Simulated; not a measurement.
Starting geometry of a relaxation of a model of amorphous As24Sb24, as a machine-learned potential (CHGNet) left it. It is a model cell: composition and starting density were chosen by hand, and all elements were melted together.

```
AsSb
1.0
   11.22586     0.00000     0.00000
    0.00000    11.22586     0.00000
    0.00000     0.00000    11.22586
As Sb
24 24
Direct
  0.16525   0.10784   0.87256
  0.99923   0.16766   0.72989
  0.00418   0.79392   0.67097
  0.52283   0.35675   0.67510
  0.64409   0.66905   0.02441
  0.74324   0.10103   0.75929
  0.23810   0.87666   0.24821
  0.72971   0.68308   0.40378
  0.40573   0.49431   0.79857
  0.79007   0.64929   0.85878
  0.84357   0.86334   0.81088
  0.89288   0.31075   0.99885
  0.15176   0.73942   0.83648
  0.28740   0.53172   0.61254
  0.98373   0.60616   0.14134
  0.53463   0.16849   0.79249
  0.71659   0.29397   0.48796
  0.94039   0.13712   0.26384
  0.49719   0.86239   0.97573
  0.40214   0.70139   0.51772
  0.89628   0.97757   0.41287
  0.89882   0.33065   0.36839
  0.55438   0.21508   0.13800
  0.44624   0.05311   0.61564
  0.10850   0.22471   0.07889
  0.81125   0.44737   0.17848
  0.94369   0.58405   0.52474
  0.39693   0.08894   0.00515
  0.17565   0.70760   0.41375
  0.51485   0.59325   0.32399
  0.03540   0.91887   0.95442
  0.54799   0.44252   0.01541
  0.42611   0.84770   0.73670
  0.28558   0.41808   0.01977
  0.25045   0.32727   0.43845
  0.17672   0.49836   0.24716
  0.07668   0.37885   0.64519
  0.77014   0.12338   0.08167
  0.62162   0.81904   0.23801
  0.28504   0.06484   0.40629
  0.73973   0.45967   0.67894
  0.01505   0.55085   0.90895
  0.99371   0.85348   0.21802
  0.30398   0.75081   0.05234
  0.50944   0.33124   0.35491
  0.68306   0.05126   0.53351
  0.63033   0.71979   0.62434
  0.08136   0.00605   0.56748
```

These are PBE-D3(BJ), scalar-relativistic without spin-orbit coupling (plane waves to 420 eV, PAW) values and carry that method's errors. Sampling: one k-point at (1/4, 1/4, 1/4); Fermi-Dirac width 0.05 eV; no spin polarisation. The cell may change its volume and shape.

Neighbours within As-As 2.78 Å, As-Sb 3.02 Å, Sb-Sb 3.32 Å count as bonded.

Task: What does the relaxation do?

Result: The energy falls by 209 meV/atom in 34 steps, and the largest force component goes from 0.84 to 0.026 eV/Å. Self-consistency was reached. The volume changes by -14.7 %, to 1206.3 Å³ (the energy change holds a step of up to some meV/atom where a fresh plane-wave basis is taken at the new cell). Stress components of up to 0.0 GPa stay. Mean coordination at one set of cut-offs (metal atoms count anions alone where O, N, F or Cl are present): As 3.62 to 3.50, Sb 3.88 to 4.25. A later run seeded with moments lost them.

Task: Which 12 atoms move most, and how (Å, apart from the cell's own change and a common shift)?

Result: 
```
atom     dx     dy     dz
----  -----  -----  -----
As8   -0.28   0.38  -1.64
Sb39  -0.18   1.14   1.03
Sb27  -1.32   0.73  -0.33
Sb46   0.29  -0.91   1.01
Sb40   1.28   0.23  -0.45
Sb31   1.12   0.44  -0.21
As19  -0.34   0.51   1.05
Sb28  -0.44   0.40   0.97
As6   -0.54   0.75   0.62
As1    0.30   0.55  -0.91
Sb38  -0.26  -0.80   0.52
Sb33   0.17  -0.34   0.89
```
